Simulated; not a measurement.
Here is the system:

```
CELL_PARAMETERS angstrom
      0.00000     3.07011     3.07011
      3.07011     0.00000     3.07011
      3.07011     3.07011     0.00000
ATOMIC_POSITIONS crystal
  Pb 0.50000 0.50000 0.50000
  Se 0.00000 0.00000 0.00000
```

No spin polarisation.

Computed with Kohn–Sham DFT with the r2SCAN+rVV10 functional, run with PAW and 500 eV plane waves, no spin-orbit coupling, earlier PAW set. k-mesh 9×9×9 (Γ-centred); smearing 0.05 eV (Fermi–Dirac).

**Question.** Predict the gap character, space group and band gap.

**Answer.** The gap character (in this cell's own zone, which can be folded) is direct at L, the space group comes out as Fm-3m (No. 225) and the band gap is 0.57 eV.

Spin-orbit coupling, missing from the scalar runs, can matter with Pb. Stability against distortions was not tested. The cell was made from PbSe (space group Cmcm, No. 63; a cell from a computed database, its experimental status unchecked) by this change: the layers are restacked (one layer a cell, next layer not shifted, start Pmmn; a/√3 is a third of the long diagonal of a hexagonal layer's cell, and shifts in brackets are in units of the in-plane vectors) and relaxed. The relaxation ended in rock salt, the structure that PbSe has at room temperature and ambient pressure.
